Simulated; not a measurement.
Take FeSi2 (space group P4/mmm, No. 123; a = 2.6774 Å, c = 5.1062 Å; not spin-polarised; relaxed with 0.1 eV smearing) as the base. Axes: x, y, z lie along a, b, c of the conventional cell.

Calculations: PBEsol/PAW, no spin-orbit coupling.

One thing is altered: a pure shear with ε_xy = ε_yx = 0.0195; the atoms relax in the strained cell.

Stress of the strained cell less that of the base (GPa, compression positive):
```
    0.2    -5.0     0.0
   -5.0     0.2     0.0
    0.0     0.0     0.4
```

**Question.** Which secant stiffness values (nonlinear terms included at this strain) does this give?

**Answer.** −Δσ/γ with γ = 2ε = 0.0390: C66 ≈ 127 GPa.

As a check, the harmonic strain energy −½ V₀ Δσ:ε is 7.4 meV/atom; the computed energy rise is 7.4 meV/atom.

Stability against distortions was not tested. All final runs are without spin polarisation.
